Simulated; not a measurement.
The reference is ZnGeP2 in the chalcopyrite structure (space group I-42d, No. 122; a = 5.374 Å, c = 10.625 Å). Axes: x, y, z lie along a, b, c of the conventional cell.

The values are results of LDA, without spin-orbit coupling, not measurements.

Modification: uniaxial strain ε_xx = +0.75 %, all other strain components held at zero; the atoms relax in the strained cell.

### Question
Predict the stress tensor and what it implies for the stiffness.

### Answer
Stress of the strained cell less that of the base (GPa, compression positive):
```
  -1.03    0.00    0.00
   0.00   -0.46    0.00
   0.00    0.00   -0.47
```

Then −Δσ_ii/ε with ε = 0.0075 gives relaxed-ion elastic constants: C11 ≈ 138 GPa, C12 ≈ 62 GPa and C13 ≈ 62 GPa.

No phonon test of stability was made.
